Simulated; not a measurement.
wurtzite ZnO, (10-10) cell, strained to GaN (held in plane at the lattice of GaN): strain -1.87 and -0.95 % in plane, +1.53 % along the normal after relaxing.

```
CELL_PARAMETERS angstrom
      3.21813     0.00000     0.00000
      0.00000     5.24372     0.00000
      0.00000     0.00000     5.76717
ATOMIC_POSITIONS crystal
  Zn 0.00000 0.99747 0.99821
  O  0.00000 0.37853 0.99630
  Zn 0.50000 0.49747 0.16846
  O  0.50000 0.87853 0.17036
  Zn 0.50000 0.99747 0.49821
  O  0.50000 0.37853 0.49630
  Zn 0.00000 0.49747 0.66846
  O  0.00000 0.87853 0.67036
```

Levels used, each named beside its values: PBE (plane waves to 420 eV, PAW); r2SCAN (plane waves to 500 eV, PAW); PBE with spin-orbit coupling (plane waves to 420 eV, PAW); HSE06 (plane waves to 420 eV, PAW); HSE06 with spin-orbit coupling (plane waves to 420 eV, PAW). Geometries and values that name no level are of the first. Values not marked SOC have no spin–orbit coupling; PBE gaps are too small against experiment. Its k-point mesh 10×6×6, Fermi–Dirac width 0.01 eV. HSE06 ran on meshes of its own (6×4×4, 5×3×3); its edges and gaps are taken over the mesh and over extra points off it, mostly where PBE has its edges.

All levels ran on one geometry.

```
level        mesh  gap (eV)  valence edge over the mean potential (eV)  conduction edge (eV)
---------  ------  --------  -----------------------------------------  --------------------
PBE        10×6×6      0.73                                       3.25                  3.98
r2SCAN     10×6×6      1.16                                       2.87                  4.03
HSE06       6×4×4      2.42                                       1.98                  4.40
PBE+SOC    10×6×6      0.72                                       3.25                  3.98
HSE06+SOC   5×3×3      2.42                                       1.98                  4.41
```
